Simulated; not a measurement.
For Sc (Fm-3m, No. 225, 1 atom in the cell; start mp-36; another form than the element's usual one), LDA (plane waves, PAW) gives:

```
Quantity                               Value
------------------------------  ------------
equilibrium lattice constant a       4.473 Å
bulk modulus                        58.3 GPa
cohesive energy                 4.85 eV/atom
```

Q: What does r²SCAN (plane waves, PAW) give for the same quantities?

A: 
- lattice constant a: 4.648 Å (grows by 3.9 %)
- bulk modulus: 52.4 GPa (drops by 10 %)
- cohesive energy: 3.93 eV/atom (falls by 0.92 eV/atom)

Changes are worked out from the printed values.

Unless a cell is named, each level is at its own relaxed cell (LDA 22.37, r²SCAN 25.11 Å³/atom).

The crystal itself was run without spin with LDA, r²SCAN; a magnetic state was not tried in these runs. The free atom behind the cohesive energy was run with spin, from a starting moment of 3 μB with LDA and 1 μB with r²SCAN (the real atom's ground state is a doublet, with one unpaired electron), so the change in cohesive energy can also hold a change of the atom's state.

Caveats: the bulk modulus is −V dP/dV from two relaxed cells at ±2 % in volume (LDA, r²SCAN); the relaxation could not lower the start's symmetry, so the cell can be a saddle point above a distorted one (LDA, r²SCAN). The program's density-functional and Hartree–Fock values are scalar-relativistic unless marked +SOC, with PAW data made under PBE.

A start named mp-… is a Materials Project structure, which need not be a measured phase.
